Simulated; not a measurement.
The parent structure is AlAs in the zinc blende structure (space group F-43m, No. 216; a = 5.7281 Å). Axes: x, y, z lie along the cube axes.

Method: Kohn–Sham DFT with the PBE functional, run with PAW and 420 eV plane waves, no spin-orbit coupling, earlier PAW set.

A first run, uniaxial strain ε_yy = −0.81 %, gives secant values C11 ≈ 100 GPa and C12 ≈ 50 GPa from its stress. A second run applies biaxial strain +1.20 %, plane normal [001], relaxed out of plane.

Question: What does linear elasticity predict for −ε⊥/ε∥ in the second run, and what does the run give?

Answer: Linear elasticity: 2 C12/C11 = 1.00. The run gives 0.95; any difference comes from nonlinear terms at these strains and numerical noise.

Whether these cells are dynamically stable was not tested.
